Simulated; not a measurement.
Results of r²SCANh (PAW) for antifluorite K2Te.

Run with plane-wave cutoff 520 eV, 6×6×6 k mesh, Fermi–Dirac smearing 0.01 eV, scalar-relativistic PAW data made under PBE.

Cell (relaxed at this level):

```
K2Te
1.0
    0.00000     4.08770     4.08770
    4.08770     0.00000     4.08770
    4.08770     4.08770     0.00000
K Te
2 1
Cartesian
  2.04385   2.04385   2.04385
  6.13156   6.13156   6.13156
  0.00000   0.00000   0.00000
```

Predict the bulk modulus, band gap, smallest direct gap on the k points sampled and pressure derivative B′ of the bulk modulus.


* **bulk modulus**: 14.4 GPa
* **band gap**: 3.07 eV (on the SCF k mesh)
* **smallest direct gap on the k points sampled**: 3.12 eV
* **pressure derivative B′ of the bulk modulus**: 4.4

Note: the relaxation could not lower the start's symmetry, so the cell can be a saddle point above a distorted one.

Spin–orbit coupling is not included; with these elements it can move the gap by several tenths of an eV or more.

It cost around 29 core-minutes (rough) of CPU time.
